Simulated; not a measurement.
# GeSiC2 (model structure, started from the AlGaN2 type, P-4m2, No. 115, 4 atoms in the cell)

Computed with PBE0 form with 20 % exact exchange (PAW).

Settings: plane-wave cutoff 460 eV, 8×8×6 k mesh (along the axes of the cell as run), Fermi–Dirac smearing 0.01 eV, scalar-relativistic PAW data made under PBE.

Cell (relaxed with PBEsol):

```cif
data_C2GeSi
_chemical_formula_sum 'Ge1 Si1 C2'
_space_group_name_H-M_alt 'P 1'
_space_group_IT_number 1
_cell_length_a 3.15581
_cell_length_b 3.15581
_cell_length_c 4.45313
_cell_angle_alpha 90.000
_cell_angle_beta 90.000
_cell_angle_gamma 90.000
loop_
_space_group_symop_operation_xyz
  'x, y, z'
loop_
_atom_site_label
_atom_site_type_symbol
_atom_site_fract_x
_atom_site_fract_y
_atom_site_fract_z
_atom_site_occupancy
Ge1 Ge 0.50000 0.50000 0.50000 1
Si1 Si 0.00000 0.00000 0.00000 1
C1 C 0.50000 0.00000 0.76364 1
C2 C 0.00000 0.50000 0.23636 1
```

```yaml
band_gap: 2.70 eV (on the SCF k mesh) (indirect)
smallest_direct_gap_on_the_k_points_sampled: 3.03 eV
```

Note: the relaxation could raise the start's symmetry but not lower it, so the cell can be a saddle point.

Spin–orbit coupling is not included.

The computed numbers hold no vibrational or temperature effects.

It cost around 4 core-minutes (rough) of CPU time.

A model structure was made by putting elements into a prototype or built by hand; it is no filed structure, need not be a known phase, and can be a saddle point held by its symmetry.
